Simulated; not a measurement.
Start of a relaxation of (GaSb)7/(HgSe)7 zinc blende (110) superlattice on GaSb (the substrate's cell is 0.3 % off cubic on its mesh, so the two in-plane strains differ):

```xyz
28
Lattice="4.3996 0.0000 0.0000 0.0000 6.2011 0.0000 0.0000 0.0000 31.0499" Properties=species:S:1:pos:R:3 pbc="T T T"
Ga     0.0000     0.0000     0.0000
Sb     2.1998     1.5503     0.0000
Ga     2.1998     3.1005     2.1998
Sb     0.0000     4.6508     2.1998
Ga     0.0000     0.0000     4.3996
Sb     2.1998     1.5503     4.3996
Ga     2.1998     3.1005     6.5995
Sb     0.0000     4.6508     6.5995
Ga     0.0000     0.0000     8.7993
Sb     2.1998     1.5503     8.7993
Ga     2.1998     3.1005    10.9991
Sb     0.0000     4.6508    10.9991
Ga     0.0000     0.0000    13.1989
Sb     2.1998     1.5503    13.1989
Hg     2.1998     3.1005    15.4167
Se     0.0000     4.6508    15.4167
Hg     0.0000     0.0000    17.6526
Se     2.1998     1.5503    17.6526
Hg     2.1998     3.1005    19.8885
Se     0.0000     4.6508    19.8885
Hg     0.0000     0.0000    22.1244
Se     2.1998     1.5503    22.1244
Hg     2.1998     3.1005    24.3603
Se     0.0000     4.6508    24.3603
Hg     0.0000     0.0000    26.5962
Se     2.1998     1.5503    26.5962
Hg     2.1998     3.1005    28.8321
Se     0.0000     4.6508    28.8321
```

Calculation: PBE (plane waves to 420 eV, PAW). Scalar-relativistic, without spin–orbit coupling. Its k-point mesh 7×5×1, Fermi–Dirac width 0.01 eV.

Held fixed: cell quantities a, b, angles; free forces relaxed under 0.02 eV/Å.

Task: What does it relax into, and how much energy is released?

Result: The energy falls by 0.372 eV, and the end has space group Pmm2, which the start had and the run cannot lower.

```xyz
28
Lattice="4.3996 0.0000 0.0000 0.0000 6.2011 0.0000 0.0000 0.0000 30.9795" Properties=species:S:1:pos:R:3 pbc="T T T"
Ga     0.0000    -0.1608    -0.0553
Sb     2.1998     1.3612     0.0387
Ga     2.1998     2.8954     2.2171
Sb     0.0000     4.4484     2.1460
Ga     0.0000    -0.2064     4.3621
Sb     2.1998     1.3490     4.4011
Ga     2.1998     2.9000     6.5845
Sb     0.0000     4.4553     6.5845
Ga     0.0000    -0.2064     8.8069
Sb     2.1998     1.3490     8.7679
Ga     2.1998     2.8954    10.9518
Sb     0.0000     4.4484    11.0230
Ga     0.0000    -0.1608    13.2243
Sb     2.1998     1.3612    13.1302
Hg     2.1998     3.1379    15.2313
Se     0.0000     4.8148    15.3767
Hg     0.0000     0.2588    17.6210
Se     2.1998     1.8027    17.6227
Hg     2.1998     3.3141    19.8657
Se     0.0000     4.8823    19.8264
Hg     0.0000     0.1924    22.0742
Se     2.1998     1.7690    22.0742
Hg     2.1998     3.3141    24.2827
Se     0.0000     4.8823    24.3220
Hg     0.0000     0.2588    26.5274
Se     2.1998     1.8027    26.5257
Hg     2.1998     3.1379    28.9171
Se     0.0000     4.8148    28.7717
```
